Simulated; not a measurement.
Here is the system:

Host crystal: wurtzite ZnO, with a band gap (PBE, scalar-relativistic without spin-orbit coupling).

End structure of CH4 on the 1x1 (10-10) surface of wurtzite ZnO (cut with top plane O + Zn), one in a 2x1 cell, started at the site 'over O at depth 0.9 Å':

```
CELL_PARAMETERS angstrom
      6.55898     0.00000     0.00000
      0.00000     5.29379     0.00000
      0.00000     0.00000    28.50000
ATOMIC_POSITIONS crystal
  O  0.25000 0.37743 0.33452
  O  0.75000 0.37743 0.33452
  Zn 0.25000 0.03125 0.34633
  Zn 0.75000 0.03125 0.34633
  O  0.00000 0.87215 0.36753
  O  0.50000 0.87215 0.36753
  Zn 0.00000 0.49479 0.36289
  Zn 0.50000 0.49479 0.36289
  O  0.00000 0.37176 0.43285
  O  0.50000 0.37176 0.43285
  Zn 0.00000 0.99599 0.43628
  Zn 0.50000 0.99599 0.43628
  O  0.25000 0.87015 0.46746
  O  0.75000 0.87015 0.46746
  Zn 0.25000 0.49048 0.46515
  Zn 0.75000 0.49048 0.46515
  O  0.24946 0.36980 0.53179
  O  0.75113 0.36989 0.53179
  Zn 0.24971 0.99179 0.53417
  Zn 0.75065 0.99192 0.53414
  O  0.00012 0.87202 0.56600
  O  0.50022 0.87211 0.56555
  Zn 0.00037 0.49756 0.56247
  Zn 0.50024 0.49778 0.56167
  O  0.00042 0.37312 0.63081
  O  0.50056 0.37290 0.62933
  Zn 0.00013 0.99618 0.63531
  Zn 0.50028 0.99677 0.63458
  O  0.25085 0.87834 0.66336
  O  0.74948 0.87854 0.66350
  Zn 0.25180 0.53185 0.65126
  Zn 0.74920 0.53279 0.65096
  C  0.47310 0.33450 0.74624
  H  0.61586 0.24402 0.73514
  H  0.46987 0.53350 0.73530
  H  0.34596 0.22793 0.73082
  H  0.46139 0.32671 0.78457
```

Model: 37-atom slab, 9.4 Å thick at the start under the adsorbate (thin: gaps and levels are the slab's own), 3x4x1 mesh, Fermi-Dirac 0.01 eV, dipole correction, 16 atoms held, the rest relaxed; no symmetry held; no spin, no spin-orbit, no U. At the end no host atom lies within bonding distance. In D3-corrected PBE it is, or lies within 0.03 eV of, the lowest of the starts that converged.

A negative adsorption energy means that the adsorbate is more stable on the surface than in its reference.

Question: What is the computed change of the step from the bottom to the top vacuum level, against the clean slab (PBE with D3(BJ) dispersion run with an electronic-structure code)?

Answer: -0.38 eV

Question: Estimate the adsorption energy against CH4(g) that PBE with D3(BJ) dispersion returns for this input.

Answer: -0.26 eV
